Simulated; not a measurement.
## F on the unreconstructed (110) surface of CoAl (top plane Al + Co), one in a 1x1 cell, started at the site 'top Co'

Method: PBE (plane waves to 420 eV, PAW).

Set-up: 9 atoms, 6.2 Å thick at the start under the adsorbate (thin: gaps and levels are the slab's own); mesh 10x8x1; 0.1 eV smearing; dipole correction on; 4 atoms held, the rest relaxed; start symmetry kept, larger cells not searched; no spin, no spin-orbit, no U, no dispersion correction.

| Quantity | Result |
|---|---|
| adsorption energy against ½ F2(g) | -2.56 eV |
| work function of the top face | 7.47 eV |
| change of the work function | 2.63 eV |
| shift of the top vacuum level against the same slab when clean | 2.62 eV |
| energy released by relaxation | 0.037 eV |
| height of the binding atom over the top host atoms | 1.783 Å |
| nearest host atoms of the binding atom | Co at 1.81 Å, Al at 3.03 Å, Al at 4.06 Å |
| host atoms bonded to the adsorbate at the end | Co |
| largest move of a host atom | 0.07 Å |
| cost | about 110 core-seconds (a rough figure) |

Negative values mean binding.
